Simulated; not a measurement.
A run: Sb with a change (Sb → V); plane-wave PAW DFT at the r2SCAN+rVV10 level (500 eV), no spin-orbit coupling, earlier PAW set.

Input:

Input:
```yaml
crystal:
  lattice:
    - [1.4192433516, 0.8194005311, 1.9394620903]
    - [-1.4192433516, 0.8194005311, 1.9394620903]
    - [0, -1.6388010622, 1.9394620903]
  atoms:
    - { symbol: V, position: [0.5, 0.5, 0.5] }
basis: { ecutwfc: 500, ecutrho_ratio: 4, xc_grid: 4, fft_grid_basis: typed }
kpoints: { mp_grid: { grid: [20, 20, 20] } }
hamiltonian:
  xc: r2scan
  dispersion: rvv10
  pseudopotentials: { paw: { folder: ./paw }, kind: paw }
scf: { occupations: { method: fermi_dirac, width: 0.05 }, convergence: { dr2_threshold: 0.0000000001 } }
output: { forces: true, stress: true }
checkpoint: { write: state.ck, write_every: 1000 }
```

Output (explanatory and most iteration lines left out):

```
Pseudopotential: V, paw, valence charge 13
Crystal: 1 atoms, lattice volume = 13.533 Å³
Basis set: ecut = 500 eV, 349 PW (Γ), exchange–correlation on 80×80×80 points (64 copies of the dense FFT grid, shifted against one another)
Bands: 11, of which v1, the nominal top of the filled ones, is band 7 counted from 1 (6 counted from 0)
Symmetry: 12 space group operations
Space group: R-3m (ITA 166), of the structure as read, at distance tolerance 2.4e-5 Å
k-points: 781 of 8000
Functional: x = r2scan, c = r2scan + rvv10(b = 11.95, C = 0.0093); τ floored in thin density (d = 2e-4 eV/Å³)
SCF iter   1: F=—  HF=-2916.185673 eV  |F-HF|=—  |Δ(HF+E_count)|=         —  Δρ=8.45e-2  dr2=7.73e-1  dr2_τ=3.07e-2  ethr=3.10e-3  ⟨swp⟩=4.3  Hψ=41822  notcnv=0
SCF iter   2: F=—  HF=-2916.068325 eV  |F-HF|=—  |Δ(HF+E_count)|=   1.17e-1  Δρ=4.06e-2  dr2=1.09e-1  dr2_τ=2.05e-2  ethr=3.10e-3  ⟨swp⟩=2.5  Hψ=22852  notcnv=0  defer=34
SCF 1 converged in 9 iterations: F = -2916.072913 eV  dr2 = 3.96e-12
SCF converged after 9 iterations
Free energy (F): -2916.072913 eV
Internal energy: -2916.061239 eV  (E = F + TS)
E sigma→0 (E₀):  -2916.067076 eV
Entropy (-TS):   -0.011674 eV (-11.674 meV/atom)
Fermi energy:    16.625598 eV
--- Forces (eV/Å), atoms counted from 1 ---
  atom   1  V     -0.00000000    -0.00000000    -0.00000000
--- Stress (GPa, compression-positive) ---
       -0.000817      -0.000000       0.000000
       -0.000000      -0.000817      -0.000000
        0.000000      -0.000000       0.001554
  P = ⅓ Tr σ = -0.0000 GPa (-0.000 kbar)
```

No phonon test of stability was made. Seeded moments were not kept for Sb → V. All final runs are without spin polarisation. The cell was made from Sb by this change: Sb → V; the result is a hypothetical phase, not in the database extracts checked. V changed shape or symmetry markedly on relaxing and may have left the parent's structure type.
